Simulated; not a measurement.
Consider the following.

```yaml
crystal:
  lattice:
    - [0.00000, 2.93922, 2.88043]
    - [2.93922, 0.00000, 2.88043]
    - [2.93922, 2.93922, 0.00000]
  atoms:
    - { symbol: In, position: [0.00000, 0.00000, 0.00000] }
    - { symbol: P, position: [0.25000, 0.25000, 0.25000] }
```

No spin polarisation.

All numbers come from PBEsol (PAW, no SOC). Settings: 10×10×10 k-points, 0.05 eV Fermi–Dirac smearing.

Q: Predict the band gap.

A: 0.61 eV.

Q: What is the computed valence-band top at Γ (three highest levels, from the VBM)?

A: 0.00, -0.09, -0.09 eV.

Q: What space group does the calculation give?

A: I-4m2 (No. 119).

The cells carry an imposed strain or load. No phonon test of stability was made. The cell was made from InP in the zinc blende structure (space group F-43m, No. 216) by this change: uniaxial strain ε_zz = −2.00 %.
